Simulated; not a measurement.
# Response to strain in Cu3N

Base system: Cu3N (space group Pm-3m, No. 221; a = 3.765 Å). Axes: x, y, z lie along the cube axes.

Strains are applied to the cell and any free atomic positions relax; under biaxial strain the out-of-plane vector relaxes too.

The values are results of an electronic-structure code, PBEsol, PAW, cutoff 420 eV, without spin-orbit coupling, not measurements.

Candidates:
(a) biaxial strain +3.00 %, plane normal [001], relaxed out of plane
(b) biaxial strain +1.80 %, plane normal [001], relaxed out of plane
(c) biaxial strain +1.20 %, plane normal [001], relaxed out of plane

Notes on the quantities. energy relative to the base: free energy F.

### Question
Order them by energy relative to the base, lowest first.

### Answer
(c) biaxial strain +1.20 %, plane normal [001], relaxed out of plane (+3.6 meV/atom), (b) biaxial strain +1.80 %, plane normal [001], relaxed out of plane (+8.0 meV/atom), (a) biaxial strain +3.00 %, plane normal [001], relaxed out of plane (+21 meV/atom)

Whether these cells are dynamically stable was not tested. The final runs are not spin-polarised.
